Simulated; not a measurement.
An input for Sn 15R (hcchc) (a stacking that need not occur in nature):

Input:
```yaml
crystal:
  lattice:
    - [4.707258579, -0.000000028, 0.000000019]
    - [-2.353629264, 4.076605528, 0.000000007]
    - [0.00000023, 0.00000023, 57.651907957]
  atoms:
    - { symbol: Sn, position: [0.0, 0.0, 0.0] }
    - { symbol: Sn, position: [0.0, 0.0, 0.05] }
    - { symbol: Sn, position: [0.6666667, 1.3333333, 0.0666667] }
    - { symbol: Sn, position: [0.6666667, 1.3333333, 0.1166667] }
    - { symbol: Sn, position: [0.3333333, 0.6666667, 0.1333333] }
    - { symbol: Sn, position: [0.3333333, 0.6666667, 0.1833333] }
    - { symbol: Sn, position: [0.0, 0.0, 0.2] }
    - { symbol: Sn, position: [0.0, 0.0, 0.25] }
    - { symbol: Sn, position: [0.3333333, 0.6666667, 0.2666667] }
    - { symbol: Sn, position: [0.3333333, 0.6666667, 0.3166667] }
    - { symbol: Sn, position: [0.6666667, 1.3333333, 0.3333333] }
    - { symbol: Sn, position: [0.6666667, 1.3333333, 0.3833333] }
    - { symbol: Sn, position: [0.3333333, 0.6666667, 0.4] }
    - { symbol: Sn, position: [0.3333333, 0.6666667, 0.45] }
    - { symbol: Sn, position: [0.0, 0.0, 0.4666667] }
    - { symbol: Sn, position: [0.0, 0.0, 0.5166667] }
    - { symbol: Sn, position: [0.6666667, 1.3333333, 0.5333333] }
    - { symbol: Sn, position: [0.6666667, 1.3333333, 0.5833333] }
    - { symbol: Sn, position: [0.0, 0.0, 0.6] }
    - { symbol: Sn, position: [0.0, 0.0, 0.65] }
    - { symbol: Sn, position: [0.3333333, 0.6666667, 0.6666667] }
    - { symbol: Sn, position: [0.3333333, 0.6666667, 0.7166667] }
    - { symbol: Sn, position: [0.0, 0.0, 0.7333333] }
    - { symbol: Sn, position: [0.0, 0.0, 0.7833333] }
    - { symbol: Sn, position: [0.6666667, 1.3333333, 0.8] }
    - { symbol: Sn, position: [0.6666667, 1.3333333, 0.85] }
    - { symbol: Sn, position: [0.3333333, 0.6666667, 0.8666667] }
    - { symbol: Sn, position: [0.3333333, 0.6666667, 0.9166667] }
    - { symbol: Sn, position: [0.6666667, 1.3333333, 0.9333333] }
    - { symbol: Sn, position: [0.6666667, 1.3333333, 0.9833333] }
basis:
  ecutwfc: 420
  ecutrho_ratio: 4
  xc_grid: 2
kpoints:
  mp_grid: { grid: [12, 12, 1] }
hamiltonian:
  xc: pbe
  dispersion: none
  pseudopotentials: { kind: paw }
scf:
  n_extra_bands: 27
  occupations: { method: fermi_dirac, width: 0.01 }
output:
  forces: true
  stress: true
  eigenstates:
    kpoints:
      - [0, 0, 0]
      - [0.5, 0, 0]
      - [0.5, 0, 0.5]
    e_range: [-4.0, 6.0]
    localisation: true
relax:
  f_tol: 0.01
  max_steps: 60
  cell: { stress_tol: 0.03 }
```

Level of theory: PBE (plane waves to 420 eV, PAW). Spin–orbit coupling is left out. Its k-point mesh 12×12×1, Fermi–Dirac width 0.01 eV.

Task: Write the closing report of this run, without the band table and long remarks, to eight decimals at most.

Result: 
```
SCF converged after 5 iterations
Free energy (F): -180726.171073 eV
Harris-Foulkes:  -180726.171073 eV  (|F-HF|=2.91e-11)
Internal energy: -180726.170323 eV  (E = F + TS)
E sigma→0 (E₀):  -180726.170698 eV
Entropy (-TS):   -0.000751 eV (-0.025 meV/atom)
Fermi energy:    6.953998 eV
--- Per-component energies (eV) ---
  E_band       = -4044.717781
  E_kinetic    = 5595.824394
  E_local      = -35921.159824  (includes V_loc(G=0)·N_el)
  E_nonlocal   = -962.055488
  E_hartree    = 20410.765484
  E_xc         = -11451.646620
  E_vxc        = -2851.791330  (∫ρ·V_xc dr)
  E_paw        = -124130.995759  (= ΣΔE_a)
  E_vpaw       = -10727.066689  (= ΣTr[D̂ρ^β])
  E_aug_tail   = -0.000012  (compensation charges beyond the density's cutoff)
  E_ewald      = -34266.902498
  E_smearing   = -0.000751  (= −TS)
  E_closure    = 0.000000  (closes the sum)
  Σ components = -180726.171073   (vs F -180726.171073, Δ=0.00e0)
--- Forces (eV/Å), atoms counted from 1 ---
  atom   1  Sn    0.00000000    0.00000000     0.00204328
  atom   2  Sn     0.00000000     0.00000000    -0.00373253
  atom   3  Sn    0.00000000    0.00000000     0.00080240
  atom   4  Sn    0.00000000    0.00000000     0.00422873
  atom   5  Sn     0.00000000     0.00000000    -0.00422873
  atom   6  Sn     0.00000000     0.00000000    -0.00080240
  atom   7  Sn    0.00000000    0.00000000     0.00373253
  atom   8  Sn     0.00000000     0.00000000    -0.00204328
  atom   9  Sn     0.00000000     0.00000000    -0.00061301
  atom  10  Sn    0.00000000    0.00000000     0.00061301
  atom  11  Sn    0.00000000    0.00000000     0.00204328
  atom  12  Sn     0.00000000     0.00000000    -0.00373253
  atom  13  Sn    0.00000000    0.00000000     0.00080240
  atom  14  Sn    0.00000000    0.00000000     0.00422873
  atom  15  Sn     0.00000000     0.00000000    -0.00422873
  atom  16  Sn     0.00000000     0.00000000    -0.00080240
  atom  17  Sn    0.00000000    0.00000000     0.00373253
  atom  18  Sn     0.00000000     0.00000000    -0.00204328
  atom  19  Sn     0.00000000     0.00000000    -0.00061301
  atom  20  Sn    0.00000000    0.00000000     0.00061301
  atom  21  Sn    0.00000000    0.00000000     0.00204328
  atom  22  Sn     0.00000000     0.00000000    -0.00373253
  atom  23  Sn    0.00000000    0.00000000     0.00080240
  atom  24  Sn    0.00000000    0.00000000     0.00422873
  atom  25  Sn     0.00000000     0.00000000    -0.00422873
  atom  26  Sn     0.00000000     0.00000000    -0.00080240
  atom  27  Sn    0.00000000    0.00000000     0.00373253
  atom  28  Sn     0.00000000     0.00000000    -0.00204328
  atom  29  Sn     0.00000000     0.00000000    -0.00061301
  atom  30  Sn    0.00000000    0.00000000     0.00061301
  max |Σ_I F_I| component: 8.94e-17 eV/Å
--- Stress (GPa, compression-positive) ---
       -0.002086      0.000000       0.000000
        0.000000      -0.002086       0.000000
        0.000000       0.000000      -0.012917
  P = ⅓ Tr σ = -0.0057 GPa (-0.057 kbar)
--- Relaxed structure (3 steps of the walk, 2 accepted, 1 SCFs on fresh bases) ---
  F+E_penalty+E_count = -180726.17107310 eV   max|allowed force component| = 4.229e-3 eV/Å   (the final SCF, on the basis selected at the relaxed cell)
  cell:  # Å, volume = 1103.3862 Å³
    - [4.70037887, -2.86804538e-8, 0.0]
    - [-2.35018941, 4.07064753, 0.0]
    - [-1.35112884e-9, -1.67307063e-9, 57.66750907]
  atoms:
    - { symbol: Sn, position: [0.0, 0.0, -0.00010683] }
    - { symbol: Sn, position: [0.0, 0.0, 0.05016780] }
    - { symbol: Sn, position: [0.66666667, 1.33333333, 0.06681034] }
    - { symbol: Sn, position: [0.66666667, 1.33333333, 0.11667623] }
    - { symbol: Sn, position: [0.33333333, 0.66666667, 0.13332377] }
    - { symbol: Sn, position: [0.33333333, 0.66666667, 0.18318966] }
    - { symbol: Sn, position: [0.0, 0.0, 0.19983220] }
    - { symbol: Sn, position: [0.0, 0.0, 0.25010683] }
    - { symbol: Sn, position: [0.33333333, 0.66666667, 0.26676065] }
    - { symbol: Sn, position: [0.33333333, 0.66666667, 0.31657268] }
    - { symbol: Sn, position: [0.66666667, 1.33333333, 0.33322650] }
    - { symbol: Sn, position: [0.66666667, 1.33333333, 0.38350114] }
    - { symbol: Sn, position: [0.33333333, 0.66666667, 0.40014367] }
    - { symbol: Sn, position: [0.33333333, 0.66666667, 0.45000957] }
    - { symbol: Sn, position: [0.0, 0.0, 0.46665710] }
    - { symbol: Sn, position: [0.0, 0.0, 0.51652300] }
    - { symbol: Sn, position: [0.66666667, 1.33333333, 0.53316553] }
    - { symbol: Sn, position: [0.66666667, 1.33333333, 0.58344017] }
    - { symbol: Sn, position: [0.0, 0.0, 0.60009398] }
    - { symbol: Sn, position: [0.0, 0.0, 0.64990602] }
    - { symbol: Sn, position: [0.33333333, 0.66666667, 0.66655983] }
    - { symbol: Sn, position: [0.33333333, 0.66666667, 0.71683447] }
    - { symbol: Sn, position: [0.0, 0.0, 0.73347700] }
    - { symbol: Sn, position: [0.0, 0.0, 0.78334290] }
    - { symbol: Sn, position: [0.66666667, 1.33333333, 0.79999043] }
    - { symbol: Sn, position: [0.66666667, 1.33333333, 0.84985633] }
    - { symbol: Sn, position: [0.33333333, 0.66666667, 0.86649886] }
    - { symbol: Sn, position: [0.33333333, 0.66666667, 0.91677350] }
    - { symbol: Sn, position: [0.66666667, 1.33333333, 0.93342732] }
    - { symbol: Sn, position: [0.66666667, 1.33333333, 0.98323935] }
```

Cost: roughly 30 core-minutes.
